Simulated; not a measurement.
# Response to strain in AlN

Start from AlN in the zinc blende structure (space group F-43m, No. 216; a = 4.4032 Å). Axes: x, y, z lie along the cube axes.

Strains are applied to the cell and any free atomic positions relax; under biaxial strain the out-of-plane vector relaxes too.

All numbers come from PBE, no spin-orbit coupling.

Notes on the quantities. energy relative to the base: free energy F.

| biaxial strain, plane normal [001], relaxed out of plane (%) | energy relative to the base (meV/atom) |
|---|---|
| -3 | 17.9 |
| -2.5 | 12.3 |
| -2 | ? |
| -1.5 | 4.3 |
| -1 | 1.9 |
| -0.5 | 0.5 |
| 0 | 0.0 |

Problem. Fit ΔE = Aε² + Bε³ (ε in %) to the rows shown and predict the withheld row.

Solution. Least squares on the printed values gives A = 1.85 and B = -0.047 meV/atom (largest residual 0.0 meV/atom); this predicts 7.8 meV/atom, and the run gives 7.7 meV/atom, in agreement.

Stability against distortions was not tested. This is not the structure that AlN has at room temperature and ambient pressure.
